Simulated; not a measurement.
A structure of blue-P on blue-P (facing atoms over hollows or bridges; blue-P a predicted or substrate-bound sheet, here free) off equilibrium:

```
CELL_PARAMETERS angstrom
      3.25388     0.00000     0.00000
     -1.62694     2.81794     0.00000
      0.00000     0.00000    24.03000
ATOMIC_POSITIONS crystal
  P  0.33333 0.66667 0.37453
  P  0.66667 0.33333 0.42613
  P  0.00000 0.00000 0.57387
  P  0.33333 0.66667 0.62547
```

Computed with PBE+D3(BJ) (plane waves to 420 eV, PAW). Spin–orbit coupling is left out. Its k-point mesh 12×12×1, Fermi–Dirac width 0.01 eV. A dipole correction is on.

Question: What forces act on the atoms (eV/Å, in the order given)?

Answer: 
```
atom     Fx     Fy      Fz
----  -----  -----  ------
P1    0.000  0.000  -0.068
P2    0.000  0.000   0.103
P3    0.000  0.000  -0.103
P4    0.000  0.000   0.068
```
